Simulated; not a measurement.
Surface: Si(100) 2x1 dimer surface, one row of 4 dimers, 5 layers, bottom layer H-capped and fixed, every top atom capped by H; cell 7.7 x 15.3 Å; two neighbouring H replaced by OH; about 5 Å thick over the host's atoms, 24 atoms held; the lower dihydride is canted and the layers over it are shifted sideways by a few tenths of an Å, alike in all states. These are PBE-D3(BJ) (plane waves to 420 eV, PAW) values and carry that method's errors. k mesh 2 x 1 x 1. The slab states were run without spin polarisation. A thicker slab, a larger cell or a denser mesh can move such energies by a tenth of an eV or more. Energies are static: no zero-point or thermal part. Each state was relaxed from one prepared geometry.

End state of this step: TMG exchanges a ligand with a surface O-H group and alkane forms. Atoms near the product:

```csv
atom,x (Å),y (Å),z (Å)
Si(1),1.677,4.485,7.585
Si(3),4.082,4.493,7.597
H(30),1.122,4.465,8.983
H(31),4.613,4.472,9.002
Si(32),1.683,8.304,7.620
Si(34),4.160,8.309,7.684
O(62),4.850,8.226,9.154
H(63),3.383,6.843,10.478
O(64),0.889,8.267,9.149
H(65),1.312,7.644,9.769
Ga(a0),-1.305,8.561,10.211
C(a1),2.799,6.280,11.217
H(a2),1.924,5.809,10.752
H(a3),3.430,5.484,11.628
H(a4),2.480,6.944,12.029
C(a5),-1.000,10.480,10.408
H(a6),-1.851,10.943,10.926
H(a7),-0.081,10.676,10.972
H(a8),-0.911,10.946,9.420
C(a9),-1.014,6.938,11.274
H(a10),-0.123,7.000,11.908
H(a11),-1.888,6.777,11.919
H(a12),-0.926,6.070,10.608
```

What energy does it take to move CH4 into the gas, one a cell, with the surface relaxed behind it, and what are its closest contacts before it leaves?

0.23 eV. Its closest contacts to the rest of the cell: H(a2)...H(65) 2.17 Å, H(63)...H(65) 2.33 Å, H(a2)...H(30) 2.36 Å.

Here TMG is trimethylgallium.
